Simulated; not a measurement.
Cell and atoms of amorphous Si64H8 on silicon (110): Atoms 1 to 72 are the crystal's; the lateral cell is the crystal's, and c was relaxed.

```yaml
crystal:
  lattice:
    - [10.94000, 0.00000, 0.00000]
    - [0.00000, 11.60362, 0.00000]
    - [0.00000, 0.00000, 22.76375]
  atoms:
    - { symbol: Si, position: [0.27734, 0.99032, 0.00722] }
    - { symbol: Si, position: [0.13305, 0.14346, 0.00371] }
    - { symbol: Si, position: [0.24721, 0.31716, 0.00443] }
    - { symbol: Si, position: [0.12681, 0.48808, 0.01308] }
    - { symbol: Si, position: [0.26248, 0.64484, 0.01899] }
    - { symbol: Si, position: [0.15746, 0.82193, 0.01784] }
    - { symbol: Si, position: [0.75233, 0.98769, 0.99890] }
    - { symbol: Si, position: [0.63025, 0.15277, 0.01577] }
    - { symbol: Si, position: [0.75654, 0.31501, 0.00318] }
    - { symbol: Si, position: [0.64110, 0.48786, 0.00316] }
    - { symbol: Si, position: [0.76209, 0.66211, 0.00782] }
    - { symbol: Si, position: [0.62795, 0.82019, 0.00821] }
    - { symbol: Si, position: [0.38858, 0.98968, 0.09487] }
    - { symbol: Si, position: [0.00568, 0.14812, 0.08895] }
    - { symbol: Si, position: [0.37749, 0.32200, 0.08939] }
    - { symbol: Si, position: [0.00002, 0.48515, 0.09530] }
    - { symbol: Si, position: [0.38982, 0.65269, 0.09932] }
    - { symbol: Si, position: [0.00771, 0.82031, 0.09378] }
    - { symbol: Si, position: [0.87879, 0.98393, 0.08625] }
    - { symbol: Si, position: [0.50460, 0.15782, 0.09853] }
    - { symbol: Si, position: [0.88212, 0.31561, 0.08828] }
    - { symbol: Si, position: [0.51160, 0.48573, 0.08945] }
    - { symbol: Si, position: [0.88008, 0.65424, 0.09483] }
    - { symbol: Si, position: [0.50873, 0.82199, 0.09406] }
    - { symbol: Si, position: [0.25254, 0.98722, 0.17610] }
    - { symbol: Si, position: [0.12859, 0.15344, 0.17552] }
    - { symbol: Si, position: [0.25307, 0.32107, 0.17496] }
    - { symbol: Si, position: [0.12803, 0.48645, 0.17862] }
    - { symbol: Si, position: [0.25209, 0.65341, 0.17926] }
    - { symbol: Si, position: [0.12810, 0.82082, 0.17965] }
    - { symbol: Si, position: [0.75370, 0.98690, 0.17359] }
    - { symbol: Si, position: [0.63159, 0.15512, 0.18145] }
    - { symbol: Si, position: [0.75740, 0.31937, 0.17504] }
    - { symbol: Si, position: [0.62979, 0.48435, 0.17644] }
    - { symbol: Si, position: [0.75311, 0.65291, 0.17968] }
    - { symbol: Si, position: [0.63064, 0.82071, 0.17787] }
    - { symbol: Si, position: [0.37471, 0.99025, 0.26156] }
    - { symbol: Si, position: [0.00102, 0.15217, 0.26114] }
    - { symbol: Si, position: [0.37328, 0.31947, 0.26129] }
    - { symbol: Si, position: [0.00554, 0.48725, 0.26425] }
    - { symbol: Si, position: [0.37402, 0.65562, 0.26341] }
    - { symbol: Si, position: [0.00149, 0.82098, 0.26454] }
    - { symbol: Si, position: [0.87701, 0.98722, 0.25915] }
    - { symbol: Si, position: [0.50051, 0.15559, 0.26485] }
    - { symbol: Si, position: [0.88068, 0.32076, 0.26028] }
    - { symbol: Si, position: [0.49805, 0.48812, 0.26071] }
    - { symbol: Si, position: [0.87954, 0.65194, 0.26480] }
    - { symbol: Si, position: [0.49805, 0.82161, 0.25946] }
    - { symbol: Si, position: [0.24788, 0.99231, 0.34638] }
    - { symbol: Si, position: [0.10987, 0.15005, 0.35116] }
    - { symbol: Si, position: [0.23933, 0.31330, 0.34397] }
    - { symbol: Si, position: [0.13303, 0.48862, 0.34859] }
    - { symbol: Si, position: [0.25116, 0.66047, 0.34914] }
    - { symbol: Si, position: [0.12346, 0.82709, 0.35066] }
    - { symbol: Si, position: [0.74547, 0.98930, 0.34226] }
    - { symbol: Si, position: [0.62327, 0.15618, 0.35041] }
    - { symbol: Si, position: [0.74767, 0.32265, 0.34243] }
    - { symbol: Si, position: [0.62505, 0.48742, 0.34447] }
    - { symbol: Si, position: [0.75268, 0.65337, 0.34954] }
    - { symbol: Si, position: [0.62998, 0.81899, 0.33996] }
    - { symbol: Si, position: [0.38569, 0.98374, 0.42629] }
    - { symbol: Si, position: [0.96654, 0.15653, 0.43603] }
    - { symbol: Si, position: [0.36240, 0.30767, 0.42663] }
    - { symbol: Si, position: [0.00680, 0.49053, 0.43176] }
    - { symbol: Si, position: [0.38396, 0.65480, 0.43015] }
    - { symbol: Si, position: [0.99055, 0.83816, 0.43424] }
    - { symbol: Si, position: [0.83712, 0.98485, 0.43531] }
    - { symbol: Si, position: [0.50454, 0.15718, 0.43901] }
    - { symbol: Si, position: [0.86759, 0.33406, 0.42700] }
    - { symbol: Si, position: [0.48353, 0.47789, 0.42266] }
    - { symbol: Si, position: [0.88665, 0.65754, 0.43355] }
    - { symbol: Si, position: [0.51653, 0.82126, 0.42564] }
    - { symbol: Si, position: [0.00967, 0.84122, 0.77199] }
    - { symbol: Si, position: [0.39029, 0.20355, 0.58576] }
    - { symbol: Si, position: [0.50167, 0.45336, 0.67788] }
    - { symbol: Si, position: [0.29211, 0.30698, 0.83129] }
    - { symbol: Si, position: [0.56840, 0.24076, 0.53367] }
    - { symbol: Si, position: [0.90520, 0.71257, 0.93218] }
    - { symbol: Si, position: [0.68842, 0.44719, 0.73260] }
    - { symbol: Si, position: [0.42892, 0.55469, 0.75951] }
    - { symbol: Si, position: [0.50968, 0.43817, 0.52008] }
    - { symbol: Si, position: [0.62583, 0.78721, 0.69710] }
    - { symbol: Si, position: [0.03420, 0.03273, 0.58956] }
    - { symbol: Si, position: [0.78598, 0.53753, 0.60769] }
    - { symbol: Si, position: [0.50157, 0.80205, 0.92548] }
    - { symbol: Si, position: [0.81149, 0.74047, 0.84083] }
    - { symbol: Si, position: [0.85585, 0.66101, 0.53605] }
    - { symbol: Si, position: [0.76131, 0.63005, 0.69811] }
    - { symbol: Si, position: [0.33476, 0.04220, 0.81758] }
    - { symbol: Si, position: [0.08281, 0.50650, 0.52969] }
    - { symbol: Si, position: [0.34953, 0.30644, 0.67306] }
    - { symbol: Si, position: [0.25130, 0.27430, 0.51773] }
    - { symbol: Si, position: [0.57442, 0.11911, 0.69800] }
    - { symbol: Si, position: [0.29855, 0.46652, 0.55057] }
    - { symbol: Si, position: [0.06138, 0.86068, 0.93005] }
    - { symbol: Si, position: [0.41164, 0.03498, 0.63841] }
    - { symbol: Si, position: [0.41742, 0.20080, 0.76050] }
    - { symbol: Si, position: [0.83159, 0.05334, 0.90296] }
    - { symbol: Si, position: [0.32071, 0.63531, 0.61127] }
    - { symbol: Si, position: [0.58063, 0.55246, 0.59485] }
    - { symbol: Si, position: [0.09770, 0.16489, 0.72748] }
    - { symbol: Si, position: [0.30975, 0.85912, 0.78155] }
    - { symbol: Si, position: [0.24184, 0.49126, 0.79331] }
    - { symbol: Si, position: [0.03438, 0.54772, 0.92529] }
    - { symbol: Si, position: [0.16793, 0.85531, 0.70467] }
    - { symbol: Si, position: [0.60649, 0.70729, 0.84920] }
    - { symbol: Si, position: [0.82594, 0.02930, 0.62670] }
    - { symbol: Si, position: [0.77932, 0.25161, 0.90373] }
    - { symbol: Si, position: [0.47925, 0.90818, 0.56420] }
    - { symbol: Si, position: [0.58525, 0.50654, 0.82799] }
    - { symbol: Si, position: [0.29826, 0.89802, 0.50794] }
    - { symbol: Si, position: [0.48372, 0.74875, 0.76969] }
    - { symbol: Si, position: [0.15655, 0.79388, 0.84487] }
    - { symbol: Si, position: [0.72470, 0.96790, 0.71693] }
    - { symbol: Si, position: [0.14113, 0.67597, 0.66016] }
    - { symbol: Si, position: [0.50608, 0.73630, 0.61453] }
    - { symbol: Si, position: [0.01042, 0.34801, 0.59270] }
    - { symbol: Si, position: [0.92189, 0.65651, 0.76115] }
    - { symbol: Si, position: [0.38470, 0.97553, 0.91417] }
    - { symbol: Si, position: [0.50791, 0.46657, 0.92236] }
    - { symbol: Si, position: [0.65674, 0.89368, 0.49827] }
    - { symbol: Si, position: [0.81856, 0.35399, 0.64742] }
    - { symbol: Si, position: [0.26043, 0.69262, 0.51313] }
    - { symbol: Si, position: [0.08737, 0.88499, 0.52603] }
    - { symbol: Si, position: [0.05526, 0.70225, 0.56558] }
    - { symbol: Si, position: [0.19403, 0.03125, 0.66082] }
    - { symbol: Si, position: [0.83313, 0.93587, 0.81016] }
    - { symbol: Si, position: [0.05784, 0.19249, 0.52861] }
    - { symbol: Si, position: [0.08309, 0.52667, 0.72656] }
    - { symbol: Si, position: [0.04390, 0.06815, 0.91495] }
    - { symbol: Si, position: [0.37872, 0.30644, 0.92391] }
    - { symbol: Si, position: [0.20492, 0.60805, 0.87175] }
    - { symbol: Si, position: [0.15415, 0.14610, 0.82905] }
    - { symbol: Si, position: [0.37488, 0.63235, 0.93292] }
    - { symbol: Si, position: [0.13182, 0.34488, 0.67868] }
    - { symbol: Si, position: [0.69683, 0.19692, 0.61763] }
    - { symbol: H, position: [0.65347, 0.27623, 0.88041] }
    - { symbol: H, position: [0.73415, 0.79070, 0.52727] }
    - { symbol: H, position: [0.54681, 0.15676, 0.96346] }
    - { symbol: H, position: [0.76692, 0.94470, 0.58433] }
    - { symbol: H, position: [0.78452, 0.34557, 0.47950] }
    - { symbol: H, position: [0.96454, 0.13263, 0.72090] }
    - { symbol: H, position: [0.96944, 0.45398, 0.89251] }
    - { symbol: H, position: [0.86741, 0.31177, 0.86370] }
```

The numbers are results of PBE, scalar-relativistic without spin-orbit coupling (plane waves to 420 eV, PAW), not measurements.

The film was packed at random, melted and quenched on the CHGNet potential while the crystal's atoms were held, annealed with the faces free, and all was then relaxed with DFT. The hot cell started wider than the set density and was brought back towards it in steps. It is the lowest in DFT energy of 4 quenches. It is a model cell: composition and starting density were chosen by hand. No dispersion term was used.

Cut-offs for bonds: Si-Si 2.68 Å, Si-H 1.76 Å, H-H 0.90 Å.

Which bonds join crystal and film, and how many per nm² of interface (two interfaces a cell)?

Si-Si: 22 (8.7 per nm²), Si-H: 2 (0.8 per nm²).

Give the coordination and bond lengths of the film's atoms.


```json
{
 "Mean coordination of Si": "3.97 (3 with 3, 60 with 4, 1 with 5)",
 "Mean coordination of H": "1.00 (8 with 1)",
 "Mean Si-Si bond": "2.380 Å (spread 0.063 Å)",
 "Mean Si-H bond": "1.523 Å (spread 0.038 Å)",
 "Bond angle at Si": "mean 108.8°, spread 15.5°"
}
```
